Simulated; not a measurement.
**A computed series for Na2S: response to strain**

Consider Na2S in the anti-fluorite structure (space group Fm-3m, No. 225).

```xyz
3
Lattice="0.0000 3.2840 3.2840 3.2840 0.0000 3.2840 3.2840 3.2840 0.0000" Properties=species:S:1:pos:R:3 pbc="T T T"
Na     1.6420     1.6420     1.6420
Na     4.9260     4.9260     4.9260
S      0.0000     0.0000     0.0000
```

Cartesian axes are those of the cell as printed.

Strains are applied to the cell and any free atomic positions relax; under biaxial strain the out-of-plane vector relaxes too.

Level of theory: PBE, PAW, 420 eV (no spin-orbit coupling).

Candidates:
(a) biaxial strain −2.50 %, plane normal [111], relaxed out of plane
(b) biaxial strain +1.67 %, plane normal [111], relaxed out of plane
(c) biaxial strain −2.08 %, plane normal [111], relaxed out of plane

Notes on the quantities. energy relative to the base: free energy F.

Task: Order them by energy relative to the base, lowest first.

Result: (b) biaxial strain +1.67 %, plane normal [111], relaxed out of plane (+2.3 meV/atom), (c) biaxial strain −2.08 %, plane normal [111], relaxed out of plane (+3.8 meV/atom), (a) biaxial strain −2.50 %, plane normal [111], relaxed out of plane (+5.6 meV/atom)

Whether these cells are dynamically stable was not tested.
